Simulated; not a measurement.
Unnamed-code run on RhAu (Fd-3m, 4 atoms in the cell): self-consistent single point.

Level of theory: PBE (plane waves, PAW; the unnamed code).

```
CELL_PARAMETERS angstrom
      0.00000     3.11325     3.11325
      3.11325     0.00000     3.11325
      3.11325     3.11325     0.00000
ATOMIC_POSITIONS crystal
  Rh 0.75000 0.75000 0.75000
  Rh 0.50000 0.50000 0.50000
  Au 0.00000 0.00000 0.00000
  Au 0.25000 0.25000 0.25000
```

Reference input (self-consistent single point, DFT, PBE, plane waves, default PAW files): basis.ecutwfc = 30.9 Ry; kpoints.mp_grid.grid = 7 7 7; hamiltonian.xc = pbe; hamiltonian.pseudopotentials = {kind: paw} (the program's default PAW files); scf.occupations.method = fermi_dirac; scf.occupations.width = 0.01 Ry. This run's input differs from it in these lines:

Unnamed-code input:
```diff
@@ -13,3 +13,3 @@
 kpoints:
-  mp_grid: { grid: [7, 7, 7] }
+  mp_grid: { grid: [7, 7, 7], shift: [0.0, 0.0, 0.5] }
 hamiltonian:
```

Output, abridged:

```
SCF iter   1: F=—  HF=-39103.207897 eV  |F-HF|=—  |Δ(HF+E_count)|=         —  Δρ=6.63e-3  dr2=7.86e-3  ethr=1.77e-3  ⟨swp⟩=5.5  Hψ=6075  notcnv=0  defer=30
all-band conjugate gradients solve this SCF's bands
preconditioner: auto → Kerker (q_TF=auto, 2.810 Å⁻¹)
SCF iter   2: F=—  HF=-39103.210969 eV  |F-HF|=—  |Δ(HF+E_count)|=   3.07e-3  Δρ=3.40e-3  dr2=2.29e-3  ethr=1.09e-5  ⟨swp⟩=2.1  Hψ=3162  notcnv=0  defer=31
SCF iter   3: F=—  HF=-39103.211056 eV  |F-HF|=—  |Δ(HF+E_count)|=   8.70e-5  Δρ=3.03e-4  dr2=2.33e-5  ethr=3.18e-6  ⟨swp⟩=1.7  Hψ=2075  notcnv=0  defer=31
SCF iter   4: F=—  HF=-39103.211047 eV  |F-HF|=—  |Δ(HF+E_count)|=   8.57e-6  Δρ=9.32e-5  dr2=3.83e-6  ethr=3.23e-8  ⟨swp⟩=2.0  Hψ=3056  notcnv=0  defer=31
SCF iter   5: F=—  HF=-39103.211048 eV  |F-HF|=—  |Δ(HF+E_count)|=   5.36e-7  Δρ=1.91e-5  dr2=2.18e-7  ethr=5.32e-9  ⟨swp⟩=1.2  Hψ=2104  notcnv=0  defer=31
SCF iter   6: F=-39103.211048 eV  HF=-39103.211048 eV  |F-HF|=1.55e-8  |Δ(HF+E_count)|=   2.75e-9  Δρ=4.93e-6  dr2=1.99e-8  ethr=1.39e-10  ⟨swp⟩=6.8  Hψ=6654  notcnv=0
SCF 1 converged in 6 iterations: F = -39103.211048 eV  dr2 = 1.99e-8
Free energy (F): -39103.211048 eV
Internal energy: -39102.898218 eV  (E = F + TS)
E sigma→0 (E₀):  -39103.054633 eV
Entropy (-TS):   -0.312830 eV (-78.207 meV/atom)
Fermi energy:    21.708923 eV
--- Forces (eV/Å), atoms counted from 1 ---
  atom   1  Rh     0.00469407     0.00469407    -0.00469407
  atom   2  Rh    -0.00469407    -0.00469407     0.00469407
  atom   3  Au     0.00135134     0.00135134    -0.00135134
  atom   4  Au    -0.00135134    -0.00135134     0.00135134
--- Stress (GPa, compression-positive) ---
       15.628306      -0.055980       0.055980
       -0.055980      15.628306       0.055980
        0.055980       0.055980      15.628306
  P = ⅓ Tr σ = 15.6283 GPa (156.283 kbar)
  The stress holds the Pulay correction. Without it, at fixed plane waves, as pw.x and ABINIT print it: P = 15.5426 GPa
```

The run converged in 6 iterations. Against the reference run the free energy hardly moves (within 1 meV/atom), the pressure hardly changes (15.54 to 15.63 GPa) and the largest force goes from 0.000 to 0.008 eV/Å.

The starting cell was generated: these elements placed on a structure prototype, without a prior relaxation; it need not be a known phase or ordering of this composition. Spin polarisation is off. The unnamed code's pressure includes its estimate of the finite-basis (Pulay) stress.

The mesh has a lower symmetry than the crystal, so small forces and shears that the space group forbids can appear.

The small differences from the reference run come from the k-point sampling, since nothing else in the input changed.
